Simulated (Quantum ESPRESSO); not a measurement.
How a calculation on In2Ni6C (P4/mmm, 9 atoms in the cell) responds to its settings

```
In2Ni6C
1.0
    3.83679     0.00000     0.00000
    0.00000     3.83679     0.00000
    0.00000     0.00000     7.50577
In Ni C
2 6 1
Direct
  0.00000   0.00000   0.73882
  0.00000   0.00000   0.26118
  0.50000   0.50000   0.74672
  0.50000   0.50000   0.25328
  0.50000   0.00000   0.00000
  0.00000   0.50000   0.00000
  0.50000   0.00000   0.50000
  0.00000   0.50000   0.50000
  0.50000   0.50000   0.00000
```

Base run A: LDA (PZ), GBRV 1.5 ultrasoft (LDA) pseudopotentials (Quantum ESPRESSO), self-consistent single point.

Its settings: ecutwfc = 50 Ry; ecutrho = 400 Ry; occupations = smearing; smearing = cold; degauss = 0.0099958 Ry; potentials = {In: in_lda_v1.4.uspp.F.UPF, Ni: ni_lda_v1.4.uspp.F.UPF, C: c_lda_v1.2.uspp.F.UPF}; K_POINTS = automatic 5 5 3 0 0 0; conv_thr = 1e-09 Ry; mixing_beta = 0.4.

The starting cell comes from a database of computed structures (which also holds hypothetical and non-ambient phases and stackings), without a prior relaxation at this level. Spin polarisation is off. All runs keep the 5 5 3 k-mesh, which is coarse for a metal and wasn't tested for convergence: differences of a few meV/atom between tetrahedra and narrow smearing, and the small shifts in force and stress, can come from this mesh and would shrink on a denser one. In the base run, with a pressure of about -13 GPa the cell is away from its equilibrium volume at this level.

ΔF is the free energy per atom less that of run A. 

Run A gave: pressure (GPa) -13.13; largest force (eV/Å) 0.297.

Runs:
- B: smearing: cold → gauss; degauss: 0.0099958 Ry → 0.0036749 Ry
- C: smearing: cold → gauss; degauss: 0.0099958 Ry → 0.0073499 Ry
- D: smearing: cold → fd; degauss: 0.0099958 Ry → 0.0036749 Ry
- E: smearing: cold → fd; degauss: 0.0099958 Ry → 0.0073499 Ry
- F: smearing: cold → mp; degauss: 0.0099958 Ry → 0.0036749 Ry
- G: smearing: cold → mp; degauss: 0.0099958 Ry → 0.0147 Ry
- H: degauss: 0.0099958 Ry → 0.0073499 Ry
- I: degauss: 0.0099958 Ry → 0.0147 Ry
- J: occupations: smearing → tetrahedra_opt; smearing: cold → default; degauss: 0.0099958 Ry → default

Problem. What does run C change against A?

Solution. The free energy drops by 2.0 meV/atom, the pressure moves little (-13.13 to -13.10 GPa) and the largest force hardly changes (0.297 to 0.300 eV/Å).

Problem. What does run J change against A?

Solution. The free energy rises by 3.5 meV/atom, the pressure stays near -13.08 GPa while the zz stress (positive for compression) goes from -13.78 to -13.41 GPa and the largest force goes from 0.297 to 0.314 eV/Å.

Problem. What does run F change against A?

Solution. The free energy is nearly the same (within 1 meV/atom), the pressure moves little (-13.13 to -13.16 GPa) and the largest force goes from 0.297 to 0.313 eV/Å.

```json
[
 {"run": "A", "ΔF (meV/atom)": "0.00", "pressure (GPa)": "-13.13", "largest force (eV/Å)": "0.297"},
 {"run": "B", "ΔF (meV/atom)": "-0.02", "pressure (GPa)": "-13.15", "largest force (eV/Å)": "0.305"},
 {"run": "C", "ΔF (meV/atom)": "-2.0", "pressure (GPa)": "-13.10", "largest force (eV/Å)": "0.300"},
 {"run": "D", "ΔF (meV/atom)": "-3.5", "pressure (GPa)": "-13.08", "largest force (eV/Å)": "0.301"},
 {"run": "E", "ΔF (meV/atom)": "-13.2", "pressure (GPa)": "-12.95", "largest force (eV/Å)": "0.292"},
 {"run": "F", "ΔF (meV/atom)": "0.67", "pressure (GPa)": "-13.16", "largest force (eV/Å)": "0.313"},
 {"run": "G", "ΔF (meV/atom)": "-0.63", "pressure (GPa)": "-13.11", "largest force (eV/Å)": "0.306"},
 {"run": "H", "ΔF (meV/atom)": "0.46", "pressure (GPa)": "-13.16", "largest force (eV/Å)": "0.295"},
 {"run": "I", "ΔF (meV/atom)": "-1.25", "pressure (GPa)": "-13.11", "largest force (eV/Å)": "0.308"},
 {"run": "J", "ΔF (meV/atom)": "3.5", "pressure (GPa)": "-13.08", "largest force (eV/Å)": "0.314"}
]
```
